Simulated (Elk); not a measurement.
## Convergence study of shifted k-point meshes for Ir (Fm-3m, 1 atom in the cell)

```xyz
1
Lattice="0.0000 1.9104 1.9104 1.9104 0.0000 1.9104 1.9104 1.9104 0.0000" Properties=species:S:1:pos:R:3 pbc="T T T"
Ir     0.0000     0.0000     0.0000
```

Method: PBE, all-electron FP-LAPW, Elk's shipped species files, APW+lo basis with extra local orbitals (Elk).

Base settings: xctype = 20; rgkmax = 8; swidth = 0.00367493 Ha; ngridk = 15 15 15; gmaxvr = 14 1/bohr; nxlo = 2; lorbcnd = true; rmtscf = 0.86; lmaxi = 3; maxscl = 100.

In this ladder: vkloff = 0.5 0.5 0.5.

Only quantities that move along the ladder and can be compared are tabulated.

The starting cell has typed, rounded lattice constants, without a prior relaxation at this level. Its lattice was rescaled by up to half a per cent. Spin polarisation is off. Values depend on the basis (sphere radii, cutoffs, local orbitals), which need not be converged.

| ngridk | free energy less the last step's (meV/atom) |
|---|---|
| 3 3 3 | 83.42 |
| 5 5 5 | -1.00 |
| 7 7 7 | 7.73 |
| 9 9 9 | -0.72 |
| 11 11 11 | 1.15 |
| 14 14 14 | 0.43 |
| 17 17 17 | 0.17 |
| 21 21 21 | -0.07 |
| 26 26 26 | -0.06 |
| 29 29 29 | -0.14 |
| 35 35 35 | 0.00 |

Coarsest ngridk that holds the free energy within 2 meV/atom of the last step, with all finer ones: 9 9 9; the step before is off by 7.7 meV/atom.
